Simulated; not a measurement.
```yaml
crystal:
  lattice:
    - [3.24834, 0.00000, 0.00000]
    - [0.00000, 3.24834, 0.00000]
    - [1.62417, -1.62417, 2.26439]
  atoms:
    - { symbol: B, position: [0.00000, 0.00000, 0.00000] }
    - { symbol: P, position: [0.75000, 0.75000, 0.50000] }
```

No spin polarisation.

All numbers come from an electronic-structure code, PBE, PAW, cutoff 420 eV, no spin-orbit coupling. Settings: 12×12×12 k-points, 0.05 eV Fermi–Dirac smearing.

**Question.** Predict the gap character, valence-band top at Γ, space group and band gap.

**Answer.** The gap character comes out as indirect, Γ → k = (0, 0, 0.417) in the run's primitive reciprocal basis and the valence-band top at Γ (three highest levels, from the VBM) is 0.00, -0.14, -0.14 eV. The space group is I-4m2 (No. 119) and the band gap comes out as 1.06 eV.

The cells carry an imposed strain or load. Stability against distortions was not tested. The cell was made from BP in the zinc blende structure (space group F-43m, No. 216) by this change: biaxial strain +1.00 %, plane normal [001], relaxed out of plane.
